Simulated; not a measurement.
# Response to strain in Li2Se

The parent structure is Li2Se in the anti-fluorite structure (space group Fm-3m, No. 225; a = 6.006 Å). Axes: x, y, z lie along the cube axes.

Strains are applied to the cell and any free atomic positions relax; under biaxial strain the out-of-plane vector relaxes too.

Calculations: unnamed code, PBE, PAW, cutoff 420 eV, no spin-orbit coupling.

```json
[
 {"biaxial strain, plane normal [111], relaxed out of plane (%)": "-2.5", "out-of-plane strain (%)": "1.12"},
 {"biaxial strain, plane normal [111], relaxed out of plane (%)": "-2.08", "out-of-plane strain (%)": "0.93"},
 {"biaxial strain, plane normal [111], relaxed out of plane (%)": "-1.67", "out-of-plane strain (%)": "0.74"},
 {"biaxial strain, plane normal [111], relaxed out of plane (%)": "-1.25", "out-of-plane strain (%)": "0.55"},
 {"biaxial strain, plane normal [111], relaxed out of plane (%)": "-0.83", "out-of-plane strain (%)": "0.36"},
 {"biaxial strain, plane normal [111], relaxed out of plane (%)": "-0.42", "out-of-plane strain (%)": "?"},
 {"biaxial strain, plane normal [111], relaxed out of plane (%)": "0", "out-of-plane strain (%)": "0.00"}
]
```

**Question.** Fit ε⊥ = −νε + γε² (strains in %) to the rows shown and predict the withheld row.

**Answer.** Least squares on the printed values gives ν = 0.43 (the biaxial Poisson response) and γ = 0.007 (largest residual 0.00 %); this predicts 0.18 %, and the run gives 0.20 %, 0.02 higher.

Stability against distortions was not tested.
